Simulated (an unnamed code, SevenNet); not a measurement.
For InBi (P4/nmm, No. 129, 4 atoms in the cell; start mp-23313), the machine-learned potential SevenNet-0 (trained on PBE and PBE+U data) gives:

```
Property              Value
------------------  -------
lattice constant a  4.664 Å
c axis length       5.712 Å
```

Question: What does PBEsol (plane waves, PAW; the unnamed code) give for the same quantities?

Answer: 
- lattice constant a: 4.892 Å (rises by 4.9 %)
- lattice parameter c: 4.889 Å (drops by 14 %)

Changes are worked out from the printed values.

Unless a cell is named, each level is at its own relaxed cell (SevenNet-0 31.06, PBEsol 29.24 Å³/atom).

Levels without +SOC leave out spin–orbit coupling, which shifts energies and cells of such heavy elements.

Caveats: the cell has another shape than the first-principles one, perhaps another minimum in the same group (SevenNet-0); the relaxation could not lower the start's symmetry, so the cell can be a saddle point above a distorted one (SevenNet-0, PBEsol). The unnamed code's density-functional and Hartree–Fock values are scalar-relativistic unless marked +SOC, with PAW data made under PBE.

A start named mp-… is a Materials Project structure, which need not be a measured phase.
